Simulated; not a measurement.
## β-phase GaSe (model structure): lattice parameter c by level of theory

No measured value is used here.

```
level (code)          value (Å)
-------------------  ----------
LDA         (withheld)
PBE             18.225
PBEsol          16.376
PBE-D3(BJ)      15.960
PBE-D4      (withheld)
rVV10           16.105
```

Question: What belongs in the gaps?

Answer: 
- LDA, value (Å): 15.744
- PBE-D4, value (Å): 15.816

The program's density-functional and Hartree–Fock values are scalar-relativistic unless marked +SOC, with PAW data made under PBE.

A model structure was made by putting elements into a prototype or built by hand; it is no filed structure, need not be a known phase, and can be a saddle point held by its symmetry.
